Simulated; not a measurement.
Data:

Host crystal: rock-salt TiN, a metal or without a clear band gap (PBE).

End structure of Sr on the 1x1 (100) surface of rock-salt TiN (cut with top plane N + Ti), one in a 2x2 cell, started at the site 'top N':

```yaml
crystal:
  lattice:
    - [6.00603, 0.00000, 0.00000]
    - [0.00000, 6.00603, 0.00000]
    - [0.00000, 0.00000, 25.50000]
  atoms:
    - { symbol: N, position: [0.00000, 0.00000, 0.37332] }
    - { symbol: N, position: [0.00000, 0.50000, 0.37332] }
    - { symbol: N, position: [0.50000, 0.00000, 0.37332] }
    - { symbol: N, position: [0.50000, 0.50000, 0.37332] }
    - { symbol: Ti, position: [0.25000, 0.25000, 0.37990] }
    - { symbol: Ti, position: [0.25000, 0.75000, 0.37990] }
    - { symbol: Ti, position: [0.75000, 0.25000, 0.37990] }
    - { symbol: Ti, position: [0.75000, 0.75000, 0.37990] }
    - { symbol: N, position: [0.25000, 0.25000, 0.45741] }
    - { symbol: N, position: [0.25000, 0.75000, 0.45741] }
    - { symbol: N, position: [0.75000, 0.25000, 0.45741] }
    - { symbol: N, position: [0.75000, 0.75000, 0.45741] }
    - { symbol: Ti, position: [0.00000, 0.00000, 0.45964] }
    - { symbol: Ti, position: [0.00000, 0.50000, 0.45964] }
    - { symbol: Ti, position: [0.50000, 0.00000, 0.45964] }
    - { symbol: Ti, position: [0.50000, 0.50000, 0.45964] }
    - { symbol: N, position: [0.00003, 0.00003, 0.54273] }
    - { symbol: N, position: [0.00003, 0.49997, 0.54273] }
    - { symbol: N, position: [0.49997, 0.00003, 0.54273] }
    - { symbol: N, position: [0.49997, 0.49997, 0.54273] }
    - { symbol: Ti, position: [0.25000, 0.25000, 0.54331] }
    - { symbol: Ti, position: [0.25000, 0.75000, 0.54035] }
    - { symbol: Ti, position: [0.75000, 0.25000, 0.54035] }
    - { symbol: Ti, position: [0.75000, 0.75000, 0.53965] }
    - { symbol: N, position: [0.25000, 0.25000, 0.63012] }
    - { symbol: N, position: [0.25000, 0.75000, 0.62611] }
    - { symbol: N, position: [0.75000, 0.25000, 0.62611] }
    - { symbol: N, position: [0.75000, 0.75000, 0.62592] }
    - { symbol: Ti, position: [0.99723, 0.99723, 0.62081] }
    - { symbol: Ti, position: [0.99723, 0.50277, 0.62081] }
    - { symbol: Ti, position: [0.50277, 0.99723, 0.62081] }
    - { symbol: Ti, position: [0.50277, 0.50277, 0.62081] }
    - { symbol: Sr, position: [0.25000, 0.25000, 0.72983] }
```

Slab: 33 atoms, 6.5 Å thick at the start under the adsorbate (thin: gaps and levels are the slab's own); k 5x5x1, smearing 0.1 eV, dipole-corrected; 16 atoms held, the rest relaxed; start symmetry kept, larger cells not searched; no spin, no spin-orbit, no U, no dispersion correction. At the end it is bonded to N + 4 Ti. In PBE it is, or lies within 0.03 eV of, the lowest of the starts that converged.

A negative adsorption energy means that the adsorbate is more stable on the surface than in its reference.

### Question
What work function of the top face does PBE run with an electronic-structure code give?

### Answer
2.61 eV

### Question
Give the change of the step from the bottom to the top vacuum level, against the clean slab at the level PBE.

### Answer
-0.25 eV

### Question
What change of the work function does PBE give?

### Answer
-0.21 eV

### Question
Estimate the adsorption energy against an atom of fcc Sr that PBE returns for this input.

### Answer
56 kJ/mol
